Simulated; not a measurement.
Consider HfO2 (space group P4_2/nmc, No. 137).

HfO$_{2}$ has the tetragonal space group P4₂/nmc, origin choice 1 (No. 137), Pearson symbol tP6. Cell: a = b = 3.5768 Å, c = 5.2026 Å, α = β = γ = 90.00°. Hf on 2a sees 4 O at 2.059 Å and 4 O at 2.387 Å. O on 4d sees 2 Hf at 2.059 Å and 2 Hf at 2.387 Å (tetrahedral). (Neighbours: up to the widest gap in distance over summed covalent radii, below 1.35, at either atom; cation-cation and far metal-metal contacts left out.)

Computed with an electronic-structure code, r2SCAN, PAW, cutoff 500 eV, without spin-orbit coupling.

Before the change:

```
Property                     Result
---------------  ------------------
Volume per atom            11.09 Å³
Magnetic state   not spin-polarised
```

One thing is altered: full substitution O → Cl, then cell and atoms are relaxed.

What does the calculation give for the volume per atom after the change?

The volume per atom grows by 10.05 Å³ to 21.14 Å³.

Estimate the effect on the magnetic state.

The magnetic state changes from not spin-polarised to ferromagnetic.

Other magnetic orders, which the real material may have, were not ruled out. With Hf present, leaving out spin-orbit coupling can change the band edges. Stability against distortions was not tested. As relaxed here, HfCl2 is a hypothetical phase, not in the database extracts checked. A gap here joins edges of opposite spin (a spin-flip gap). HfCl2 (to Fm-3m) changed shape or symmetry markedly on relaxing and may have left the parent's structure type. This is not the structure that HfO2 has at room temperature and ambient pressure.
